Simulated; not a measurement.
We consider GaSe (P-6m2, No. 187), described by PBEsol (PAW).

Numerical settings: plane-wave cutoff 520 eV, 12×12×2 k mesh (along the axes of the cell as run), Fermi–Dirac smearing 0.01 eV, scalar-relativistic PAW data made under PBE.

Cell (relaxed at this level):

```
CELL_PARAMETERS angstrom
      3.74706     0.00000     0.00000
     -1.87353     3.24505     0.00000
      0.00000     0.00000    16.33698
ATOMIC_POSITIONS crystal
  Se 0.66667 0.33333 0.14618
  Se 0.66667 0.33333 0.85382
  Ga 0.33333 0.66667 0.42556
  Ga 0.33333 0.66667 0.57444
  Ga 0.00000 0.00000 0.07443
  Ga 0.00000 0.00000 0.92557
  Se 0.00000 0.00000 0.35382
  Se 0.00000 0.00000 0.64618
```

Task: Estimate the band gap that the calculation returns.

Result: 
- band gap = 1.03 eV (on the SCF k mesh)

Note: the cell has widely spaced layers and the level no dispersion term, so their spacing and the moduli can rest on weak binding.

Spin–orbit coupling is not included.

Static lattice: no zero-point or thermal effects.
